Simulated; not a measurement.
# Worked sum: formation energy of Zn3GaNO3 (P3m1) from the elements

This concerns the formation energy of Zn3GaNO3 (P3m1) from the elements. Reaction: Ga (Cmce) + 3 Zn (hcp) + 1/2 N2 (gas) + 3/2 O2 (gas) → Zn3GaNO3 (P3m1). A negative value means that the right-hand side lies lower. The value is per atom of the solid.

Zn3GaNO3 (P3m1), 8 atoms in the cell; this is a structure built by hand that this text hasn't matched to a measured one; metallic (partly filled levels) with PBE. Conventional cell: a = b = 3.2965 Å, c = 10.5561 Å, α = β = 90.00°, γ = 120.00°.

Setting: static, neutral cells (PAW) whose structures rest at the PBE level. The program runs with its default PAW set. Other levels take these structures. The lattices are those relaxed with PBE, so at other levels the solids can be strained, which adds to the spread. A dispersion term (D3(BJ), or D4 for r2SCAN) was computed beside these levels and is taken off wherever the name lacks it. The PAW files were made for PBE and serve at the other functionals too. Space groups of crystals are read within 0.01 Å.

Total energies of the cells in eV, at zero smearing width. They compare only within one column; the weights balance every element.

```
cell             atoms  weight           PBE        PBEsol
---------------  -----  ------  ------------  ------------
Zn3GaNO3 (P3m1)      8      +4  -15827.34305  -15648.00404
Ga (Cmce)            4      −1  -15132.08234  -14972.75439
Zn (hcp)             2      −6   -6638.06094   -6561.77650
N2 (gas)             2      −2    -768.02626    -756.94351
O2 (gas)             2      −6   -1129.93688   -1116.56354
```

PBE: 4 × (-15827.34305) − (-15132.08234) − 6 × (-6638.06094) − 2 × (-768.02626) − 6 × (-1129.93688) = -33.250 eV; dividing by 32 atoms gives -1.04 eV/atom.

PBEsol: 4 × (-15648.00404) − (-14972.75439) − 6 × (-6561.77650) − 2 × (-756.94351) − 6 × (-1116.56354) = -35.334 eV; dividing by 32 atoms gives -1.10 eV/atom.

What follows from the PBE value: A formula unit of Zn3GaNO3 has 8 atoms, so it forms with -1.0391 × 8 = -8.313 eV, or -802.1 kJ/mol at 96.485 kJ/mol per eV.
